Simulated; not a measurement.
Unnamed-code run on Co (P-3m1, 2 atoms in the cell): self-consistent single point.

Method of the run: LDA (PW92), default PAW files made with PBE (plane waves; the unnamed code).

```
CELL_PARAMETERS angstrom
      1.26127    -2.18459     0.00000
      1.26127     2.18459     0.00000
      0.00000     0.00000     4.09035
ATOMIC_POSITIONS crystal
  Co 0.33333 0.66667 0.26222
  Co 0.66667 0.33333 0.75000
```
Moments meant for the start (each program seeds them in its own way; μB, in the order of the atoms Co Co): 2.0 2.0.

Reference input (self-consistent single point, DFT, LDA (PW92), plane waves, default PAW files made with PBE): basis.ecutwfc = 420 eV; kpoints.mp_grid.grid = 13 13 7; hamiltonian.xc = lda; hamiltonian.pseudopotentials = {kind: paw} (the program's default PAW files); magnetization.spin_polarized = true; scf.occupations.method = fermi_dirac; scf.occupations.width = 0.1 eV. This run's input differs from it in these lines:

Unnamed-code input:
```diff
@@ -10,3 +10,3 @@
 basis:
-  ecutwfc: 420.0
+  ecutwfc: 840.0
 kpoints:
```

Output, abridged:

```
SCF iter   1: F=—  HF=-10124.912595 eV  |F-HF|=—  |Δ(HF+E_count)|=         —  Δρ=7.64e-2 (↑7.64e-2 ↓7.57e-2)  dr2=2.81e0  dr2_m=4.40e-2  M=3.357 μB ∫|m|=3.480 μB  β_m=0.30  ethr=3.10e-3  ⟨swp⟩=5.7  Hψ=21930  notcnv=0
Mixer restart at iter 1: flushing history
all-band conjugate gradients solve this SCF's bands
preconditioner: auto → none
   [... lines left out ...]
SCF iter  11: F=—  HF=-10125.355528 eV  |F-HF|=—  |Δ(HF+E_count)|=   9.79e-8  Δρ=3.24e-6 (↑2.41e-6 ↓3.24e-6)  dr2=2.83e-9  dr2_m=1.18e-10  M=3.201 μB ∫|m|=3.440 μB  β_m=0.91  ethr=1.48e-9  ⟨swp⟩=2.2  Hψ=7974  notcnv=0  defer=18
SCF iter  12: F=-10125.355528 eV  HF=-10125.355528 eV  |F-HF|=1.67e-9  |Δ(HF+E_count)|=  2.42e-10  Δρ=2.22e-6 (↑1.69e-6 ↓2.22e-6)  dr2=1.87e-9  dr2_m=1.65e-11  M=3.201 μB ∫|m|=3.440 μB  ethr=8.32e-12  ⟨swp⟩=1.4  Hψ=17271  notcnv=0
SCF 1 converged in 12 iterations: F = -10125.355528 eV  dr2 = 1.87e-9
Magnetization: 3.2010 μB (18.6005 up, 15.3995 down)
Absolute magnetization: 3.4402 μB (∫|ρ↑−ρ↓|, with the PAW one-centre terms)
Spin contamination: 0.0416 ħ² per cell (⟨S²⟩ above its minimum at these occupations)
Per-site moments (μB) at R_I (Å): [(1.6563001085102897, 1.0189505737582574), (1.6563001085102895, 1.0189505737582574)]
Free energy (F): -10125.355528 eV
Internal energy: -10125.291921 eV  (E = F + TS)
E sigma→0 (E₀):  -10125.323724 eV
Entropy (-TS):   -0.063607 eV (-31.804 meV/atom)
Fermi energy:    17.401233 eV
--- Forces (eV/Å), atoms counted from 1 ---
  atom   1  Co     0.00000000    -0.00000000    -0.20175820
  atom   2  Co    -0.00000000     0.00000000     0.20175820
--- Stress (GPa, compression-positive) ---
      -23.805823       0.000000       0.000000
        0.000000     -23.805823      -0.000000
        0.000000      -0.000000     -24.118534
  P = ⅓ Tr σ = -23.9101 GPa (-239.101 kbar)
  The stress holds the Pulay correction. Without it, at fixed plane waves, as pw.x and ABINIT print it: P = -23.9119 GPa
```

The run converged in 12 iterations. Against the reference run the free energy goes down by 3.6 meV/atom, the pressure moves little (-23.89 to -23.91 GPa), the largest force stays at 0.202 eV/Å and the size of the net moment stays at 1.60 μB/atom.

The starting cell has typed, rounded lattice constants, without a prior relaxation at this level. Its lattice was rescaled by up to half a per cent. One atom was moved a little off its site on purpose. The magnetic order is the one reached from the typed start; others were not searched systematically. The unnamed code's pressure includes its estimate of the finite-basis (Pulay) stress.
